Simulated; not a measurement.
# PtSe₂ in the CdI2 type structure (space group P-3m1, No. 164; layered)

PtSe2 is modelled in the trigonal space group P-3m1 (No. 164), the CdI2 type structure, Pearson symbol hP3. Lattice parameters: a = 3.739 Å, b = 3.739 Å, c = 4.630 Å, α = 90.00°, β = 90.00°, γ = 120.00°. Pt on 1a has 6 Se at 2.500 Å (octahedral). Se on 2d is coordinated by 3 Pt at 2.500 Å (trigonal pyramidal). (Neighbours: up to the widest gap in distance over summed covalent radii, below 1.35, at either atom; cation-cation and far metal-metal contacts left out.)

The values are results of PBEsol-D3(BJ) (PAW, no SOC), not measurements. Γ-centred 14×14×10 mesh, Fermi–Dirac width 0.05 eV.

- Volume per atom: 18.68 Å³
- Density: 10.46 g/cm³
- Band gap: zero
- Total energy: -7744.941 eV/atom (σ→0; compares only within this code and set-up)

No phonon test of stability was made. All final runs are without spin polarisation.
